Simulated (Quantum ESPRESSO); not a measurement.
Worked example: self-consistent single point of Al3Sc (Pm-3m, 4 atoms in the cell) in Quantum ESPRESSO

Method of the run: PBE, GBRV 1.5 ultrasoft (PBE) pseudopotentials (plane waves; Quantum ESPRESSO).

Input:

```fortran
&CONTROL
  calculation = 'scf'
  outdir = './tmp/'
  pseudo_dir = './'
  verbosity = 'high'
  tprnfor = .true.
  tstress = .true.
/
&SYSTEM
  ibrav = 1
  celldm(1) = 7.877266659
  nat = 4
  ntyp = 2
  ecutwfc = 50
  ecutrho = 400
  occupations = 'smearing'
  smearing = 'marzari-vanderbilt'
  degauss = 0.0099958
/
&ELECTRONS
  conv_thr = 1.0d-10
/
ATOMIC_SPECIES
Sc    44.9559  sc_pbe_v1.uspp.F.UPF
Al    26.9815  al_pbe_v1.uspp.F.UPF
ATOMIC_POSITIONS {angstrom}
Sc    0.000000000    0.000000000    0.000000000
Al    0.000000000    2.084235000    2.084235000
Al    2.084235000    0.000000000    2.084235000
Al    2.084235000    2.084235000    0.000000000
K_POINTS {automatic}
6 6 6  0 0 0
```

Log, with long lists cut:

```
     G-vector sticks info
     --------------------
     sticks:   dense  smooth     PW     G-vecs:    dense   smooth      PW
     Sum        1977     989    293                65867    23439    3887

     bravais-lattice index     =            1
     lattice parameter (alat)  =       7.8773  a.u.
     unit-cell volume          =     488.7949 (a.u.)^3
     number of atoms/cell      =            4
     number of atomic types    =            2
     number of electrons       =        20.00
     number of Kohn-Sham states=           14
     kinetic-energy cutoff     =      50.0000  Ry
     charge density cutoff     =     400.0000  Ry
     scf convergence threshold =      1.0E-10
     mixing beta               =       0.7000
     number of iterations used =            8  plain     mixing
     Exchange-correlation= SLA  PW   PBE  PBE
                           (   1   4   3   4   0   0   0)

     crystal axes: (cart. coord. in units of alat)
               a(1) = (   1.000000   0.000000   0.000000 )
               a(2) = (   0.000000   1.000000   0.000000 )
               a(3) = (   0.000000   0.000000   1.000000 )

     reciprocal axes: (cart. coord. in units 2 pi/alat)
               b(1) = (  1.000000  0.000000  0.000000 )
               b(2) = (  0.000000  1.000000  0.000000 )
               b(3) = (  0.000000  0.000000  1.000000 )

     ./sc_pbe_v1.uspp.F.UPF
     Pseudo is Ultrasoft + core correction, Zval = 11.0
     Using radial grid of  849 points,  6 beta functions with:
     Q(r) pseudized with  6 coefficients,  rinner =    1.200   1.200   1.200
                                                       1.200   1.200

     ./al_pbe_v1.uspp.F.UPF
     Pseudo is Ultrasoft + core correction, Zval =  3.0
     Using radial grid of  893 points,  3 beta functions with:
     Q(r) pseudized with  8 coefficients,  rinner =    0.900   0.900   0.900
                                                       0.900   0.900

     atomic species   valence    mass     pseudopotential
     Sc               11.00    44.95590     Sc( 1.00)
     Al                3.00    26.98150     Al( 1.00)

     48 Sym. Ops., with inversion, found

     point group O_h (m-3m)
     there are 10 classes
   Cartesian axes

     site n.     atom                  positions (alat units)
         1        Sc     tau(   1) = (   0.0000000   0.0000000   0.0000000  )
         2        Al     tau(   2) = (   0.0000000   0.5000000   0.5000000  )
         3        Al     tau(   3) = (   0.5000000   0.0000000   0.5000000  )
         4        Al     tau(   4) = (   0.5000000   0.5000000   0.0000000  )

   Crystallographic axes

     site n.     atom                  positions (cryst. coord.)
         1        Sc     tau(   1) = (  0.0000000  0.0000000  0.0000000  )
         2        Al     tau(   2) = (  0.0000000  0.5000000  0.5000000  )
         3        Al     tau(   3) = (  0.5000000  0.0000000  0.5000000  )
         4        Al     tau(   4) = (  0.5000000  0.5000000  0.0000000  )

     number of k points=    20  Marzari-Vanderbilt smearing, width (Ry)=  0.0100
                       cart. coord. in units 2pi/alat
        k(    1) = (   0.0000000   0.0000000   0.0000000), wk =   0.0092593
        k(    2) = (   0.0000000   0.0000000   0.1666667), wk =   0.0555556
        k(    3) = (   0.0000000   0.0000000   0.3333333), wk =   0.0555556
   [... 17 lines left out ...]

     Dense  grid:    65867 G-vectors     FFT dimensions: (  54,  54,  54)

     Smooth grid:    23439 G-vectors     FFT dimensions: (  36,  36,  36)

     Initial potential from superposition of free atoms

     starting charge      19.9902, renormalised to      20.0000

     Self-consistent Calculation

     iteration #  1     ecut=    50.00 Ry     beta= 0.70
     Davidson diagonalization with overlap

---- Real-time Memory Report at c_bands before calling an iterative solver
           255 MiB given to the printing process from OS
            51 MiB allocation reported by mallinfo(arena+hblkhd)
------------------
     ethr =  1.00E-02,  avg # of iterations =  2.0

     Threshold (ethr) on eigenvalues was too large:
     Diagonalizing with lowered threshold

     Davidson diagonalization with overlap

---- Real-time Memory Report at c_bands before calling an iterative solver
           269 MiB given to the printing process from OS
            69 MiB allocation reported by mallinfo(arena+hblkhd)
------------------
     ethr =  2.08E-04,  avg # of iterations =  3.7

     total energy              =    -114.57011997 Ry
     estimated scf accuracy    <       0.03916693 Ry

     iteration #  2     ecut=    50.00 Ry     beta= 0.70
     Davidson diagonalization with overlap

---- Real-time Memory Report at c_bands before calling an iterative solver
           274 MiB given to the printing process from OS
            74 MiB allocation reported by mallinfo(arena+hblkhd)
------------------
     ethr =  1.96E-04,  avg # of iterations =  4.2

     total energy              =    -114.57097558 Ry
     estimated scf accuracy    <       0.02394977 Ry

     iteration #  3     ecut=    50.00 Ry     beta= 0.70
     Davidson diagonalization with overlap

---- Real-time Memory Report at c_bands before calling an iterative solver
           276 MiB given to the printing process from OS
            75 MiB allocation reported by mallinfo(arena+hblkhd)
------------------
     ethr =  1.20E-04,  avg # of iterations =  3.7

     total energy              =    -114.57683891 Ry
     estimated scf accuracy    <       0.00624614 Ry

   [... 7 blocks of this kind left out ...]

     iteration # 11     ecut=    50.00 Ry     beta= 0.70
     Davidson diagonalization with overlap

---- Real-time Memory Report at c_bands before calling an iterative solver
           280 MiB given to the printing process from OS
            80 MiB allocation reported by mallinfo(arena+hblkhd)
------------------
     ethr =  1.35E-10,  avg # of iterations =  2.6

     total energy              =    -114.57818440 Ry
     estimated scf accuracy    <          4.5E-09 Ry

     iteration # 12     ecut=    50.00 Ry     beta= 0.70
     Davidson diagonalization with overlap

---- Real-time Memory Report at c_bands before calling an iterative solver
           280 MiB given to the printing process from OS
            80 MiB allocation reported by mallinfo(arena+hblkhd)
------------------
     ethr =  2.23E-11,  avg # of iterations =  3.9

     End of self-consistent calculation

          k = 0.0000 0.0000 0.0000 (  2945 PWs)   bands (ev):

   -40.6117 -19.2911 -19.2911 -19.2911  -1.1628   6.0250   6.0250   6.7841
     6.7841   6.7841   9.8602   9.8602   9.8602   9.8928

     occupation numbers
     1.0000   1.0000   1.0000   1.0000   1.0000   1.0000   1.0000   1.0000
     1.0000   1.0000   0.0000   0.0000   0.0000   0.0000

          k = 0.0000 0.0000 0.1667 (  2910 PWs)   bands (ev):

   -40.6114 -19.2972 -19.2906 -19.2906  -0.9195   4.4986   6.2227   6.8279
     6.8279   7.7632   9.7201   9.7201   9.9280  10.7473

     occupation numbers
     1.0000   1.0000   1.0000   1.0000   1.0000   1.0000   1.0000   1.0000
     1.0000   1.0000   0.0000   0.0000   0.0000   0.0000

   [... 18 blocks of this kind left out ...]

     the Fermi energy is     8.7016 ev

!    total energy              =    -114.57818440 Ry
     estimated scf accuracy    <          8.8E-11 Ry
     smearing contrib. (-TS)   =      -0.00085475 Ry
     internal energy E=F+TS    =    -114.57732965 Ry

     The total energy is F=E-TS. E is the sum of the following terms:
     one-electron contribution =     -45.45974696 Ry
     hartree contribution      =      29.08003150 Ry
     xc contribution           =     -26.25445453 Ry
     ewald contribution        =     -71.94315966 Ry

     convergence has been achieved in  12 iterations

     Forces acting on atoms (cartesian axes, Ry/au):

     atom    1 type  1   force =     0.00000000    0.00000000    0.00000000
   [... zero for the other atoms too ...]

     Total force =     0.000000     Total SCF correction =     0.000000

          total   stress  (Ry/bohr**3)                   (kbar)     P=      -36.70
  -0.00024946   0.00000000   0.00000000          -36.70        0.00        0.00
   0.00000000  -0.00024946   0.00000000            0.00      -36.70        0.00
   0.00000000   0.00000000  -0.00024946            0.00        0.00      -36.70

   JOB DONE.
```

The run converged in 12 iterations.

The starting cell has typed, rounded lattice constants, without a prior relaxation at this level. Its lattice was rescaled by a random factor within 2.5 % of one. With a pressure of about -4 GPa the cell is away from its equilibrium volume at this level.
